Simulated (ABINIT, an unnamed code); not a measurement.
An ABINIT input for a self-consistent single point of CaCuSi (P-6m2, 3 atoms in the cell) (DFT, PBEsol, plane waves, PAW (JTH v2.0 PBE PAW, files made for PBE)):

```
# CaCuSi, JTH v2.0 PBE PAW
pp_dirpath "./"
pseudos "Ca.GGA_PBE-JTH.xml, Si.GGA_PBE-JTH.xml, Cu.GGA_PBE-JTH.xml"
acell 3*1.0 Angstrom
rprim
         4.1218297171    0.0000000657    0.0000000000
        -2.0609149154    3.5696092122    0.0000000000
         0.0000000000    0.0000000000    4.0810100000
natom 3
ntypat 3
znucl 20 14 29
typat 1 2 3
xcart
         0.0000000000    0.0000000000    0.0000000000
        -0.0000000379    2.3797394967    2.0405050000
         2.0609148396    1.1898697812    2.0405050000
      Angstrom
ecut 30
pawecutdg 60
ixc -116133
occopt 7
tsmear 0.1 eV
nband 23
kptopt 1
ngkpt 8 8 7
nshiftk 1
shiftk 0 0 0
nstep 80
tolvrs 1.0e-11
prtwf 0
prtden 0
prtvol 1
```

### Question
Write the same calculation as an input for the unnamed code.

### Answer
One input that does it (others would too):

Unnamed-code input:
```yaml
crystal:
  lattice:
    - [4.121830, 0.000000, 0.000000]
    - [-2.060915, 3.569609, 0.000000]
    - [0.000000, 0.000000, 4.081010]
  atoms:
    - { symbol: Ca, position_ang: [0.000000, 0.000000, 0.000000] }
    - { symbol: Si, position_ang: [-0.000002, 2.379741, 2.040505] }
    - { symbol: Cu, position_ang: [2.060917, 1.189868, 2.040505] }
kpoints:
  mp_grid: { grid: [8, 8, 7] }
hamiltonian:
  xc: pbesol
  pseudopotentials: { paw: { folder: ./paw }, kind: paw }
scf:
  occupations: { method: gaussian, width: 0.1 eV }
output:
  forces: true
  eigenvalues: true
  stress: true
```

Basis settings and potentials, where a program has them, do not carry over. This input uses DFT, PBEsol, plane waves, PAW files made with PBE.

The starting cell comes from a database of computed structures (which also holds hypothetical and non-ambient phases and stackings), without a prior relaxation at this level.
